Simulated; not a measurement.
**NaCl, carrier doping**

Base system: NaCl in the rock salt structure (space group Fm-3m, No. 225).

```xyz
2
Lattice="0.0000 2.8479 2.8479 2.8479 0.0000 2.8479 2.8479 2.8479 0.0000" Properties=species:S:1:pos:R:3 pbc="T T T"
Na     0.0000     0.0000     0.0000
Cl     2.8479     2.8479     2.8479
```

Carriers are added at fixed cell with a uniform background; the Fermi–Dirac width is that of 300 K.

Method: PBE (PAW, no spin-orbit coupling).

Notes on the quantities. Fermi level from band edge: Fermi level relative to the doped band's edge (positive inside the band; to 0.05 eV).

```json
[
 {"variant": "undoped", "gap between the host's bands": "5.00 eV", "Fermi level from band edge": "–"},
 {"variant": "electrons 1.0×10^21 cm⁻³", "gap between the host's bands": "4.95 eV", "Fermi level from band edge": "+0.75 eV"},
 {"variant": "electrons 3.0×10^21 cm⁻³", "gap between the host's bands": "4.85 eV", "Fermi level from band edge": "+1.40 eV"},
 {"variant": "electrons 7.0×10^21 cm⁻³", "gap between the host's bands": "?", "Fermi level from band edge": "+2.05 eV"},
 {"variant": "holes 1.0×10^21 cm⁻³", "gap between the host's bands": "5.07 eV", "Fermi level from band edge": "?"},
 {"variant": "holes 3.0×10^21 cm⁻³", "gap between the host's bands": "5.23 eV", "Fermi level from band edge": "+0.10 eV"},
 {"variant": "holes 7.0×10^21 cm⁻³", "gap between the host's bands": "?", "Fermi level from band edge": "+0.15 eV"}
]
```

**Question.** Some entries are withheld; estimate them.

**Answer.** 
- electrons 7.0×10^21 cm⁻³, gap between the host's bands: 4.67 eV
- holes 1.0×10^21 cm⁻³, Fermi level from band edge: +0.05 eV
- holes 7.0×10^21 cm⁻³, gap between the host's bands: 5.55 eV

Charged cell with a jellium background: band edges are those of the host's band count, energies are not comparable with the neutral cell, and many-body gap narrowing is missing. All runs are without spin polarisation and keep the ideal rock salt positions, so holes can neither spin-polarise nor self-trap on a Cl pair (V_K centre), as they do in real NaCl. No phonon test of stability was made.
